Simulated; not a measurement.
## GaP, response to strain

Start from GaP in the zinc blende structure (space group F-43m, No. 216; a = 5.4386 Å). Axes: x, y, z lie along the cube axes.

Strains are applied to the cell and any free atomic positions relax; under biaxial strain the out-of-plane vector relaxes too.

Computed with Kohn–Sham DFT with the PBEsol functional, run with PAW and 420 eV plane waves, no SOC.

Notes on the quantities. energy relative to the base: free energy F.

```csv
"biaxial strain, plane normal [001], relaxed out of plane (%)",energy relative to the base (meV/atom)
0,0.0
0.5,0.4
1,?
1.5,3.9
2,6.8
2.5,10.5
3,14.9
```

Fit ΔE = Aε² + Bε³ (ε in %) to the rows shown and predict the withheld row.

Least squares on the printed values gives A = 1.80 and B = -0.047 meV/atom (largest residual 0.0 meV/atom); this predicts 1.7 meV/atom, and the run gives 1.7 meV/atom, in agreement.

Semilocal Kohn–Sham gaps tend to fall short of experiment. No phonon test of stability was made.
